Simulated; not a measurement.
Spinel HgCr₂O₄ was calculated with B3LYP (VWN-RPA form) (PAW).

Numerical settings: plane-wave cutoff 460 eV, 6×6×6 k mesh, Fermi–Dirac smearing 0.01 eV, spin-polarised with parallel moments, scalar-relativistic PAW data made under PBE.

Cell (measured lattice):

```xyz
14
Lattice="0.0000 4.3290 4.3290 4.3290 0.0000 4.3290 4.3290 4.3290 0.0000" Properties=species:S:1:pos:R:3 pbc="T T T"
Cr     3.2467     5.4112     3.2468
Cr     5.4112     3.2467     3.2467
Cr     3.2468     3.2468     5.4112
Cr     5.4112     5.4112     5.4112
Hg     0.0000     0.0000     0.0000
Hg     2.1645     2.1645     2.1645
O      5.2252     3.4328     5.2252
O      7.3897     5.5973     5.5973
O      5.2252     5.2252     3.4328
O      5.5973     7.3897     5.5973
O      3.4328     3.4328     3.4328
O      7.3897     7.3897     7.3897
O      3.4328     5.2252     5.2252
O      5.5973     5.5973     7.3897
```
Starting moments (μB, in the order of the record's atoms Cr Cr Cr Cr Hg Hg O O O O O O O O): 3.0 3.0 3.0 3.0 0.0 0.0 0.0 0.0 0.0 0.0 0.0 0.0 0.0 0.0.

Problem. Estimate the band gap and smallest direct gap on the k points sampled that the calculation returns.

Solution. 
* **band gap**: 2.46 eV (on the SCF k mesh)
* **smallest direct gap on the k points sampled**: 3.06 eV

Note: the magnetic order was assumed, not searched for or taken from measurement; cell and atoms aren't relaxed at this level (largest force component 0.24 eV/Å, pressure 7.0 GPa).

Spin–orbit coupling is not included.

Computed values are for the static lattice.
